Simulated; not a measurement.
A computed series for KNbO3: alloy series

Consider KNbO3 in the cubic perovskite structure (space group Pm-3m, No. 221; a = 4.0264 Å).

The other end (x = 1) is KNbSe$_{3}$ in the cubic perovskite structure (space group Pm-3m, No. 221; a hypothetical phase, not in the database extracts checked): 26.90 Å³/atom, gap zero; this end may not be an ambient phase.

Se replaces a fraction x of O; each row is one arrangement (x, atoms in the cell, starting space group or random), fully relaxed.

Method: DFT with PBE, PAW potentials and a 420 eV plane-wave cutoff, no SOC.

Candidates:
(a) x(Se) = 0.333, 10 atoms, Amm2
(b) x(Se) = 0.5, 10 atoms, Cmmm
(c) x(Se) = 0.333, 10 atoms, Pmm2
(d) x(Se) = 0.167, 10 atoms, P4/mmm
(e) x(Se) = 0.5, 10 atoms, Pmm2

Notes on the quantities. deviation of the volume from the linear: Vegard-type) interpolation.

### Question
Order them by deviation of the volume from the linear, lowest first.

### Answer
(b) x(Se) = 0.5, 10 atoms, Cmmm (-3.0 %), (e) x(Se) = 0.5, 10 atoms, Pmm2 (+0.2 %), (d) x(Se) = 0.167, 10 atoms, P4/mmm (+1.1 %), (c) x(Se) = 0.333, 10 atoms, Pmm2 (+11.3 %), (a) x(Se) = 0.333, 10 atoms, Amm2 (+35.7 %)

Each cell is one ordered arrangement of few atoms, which overstates ordering effects compared with a random alloy. Whether these cells are dynamically stable was not tested. No Hubbard U is applied, and correlation can decide whether such a compound is a metal. All final runs are without spin polarisation. Many cubic perovskites are stable only at high temperature; tilts and polar distortions were not tested. KNbSe3 has a high density of states at the Fermi level and may be magnetic at this level. Under x(Se) = 0.333, 10 atoms, Amm2, x(Se) = 0.5, 10 atoms, Cmmm and x(Se) = 0.333, 10 atoms, Pmm2 and more the cell changed shape so far that it is another structure. This is not the structure that KNbO3 has at room temperature and ambient pressure. The zero or small gap of K2Nb2Se3O3 can change with the level of theory.
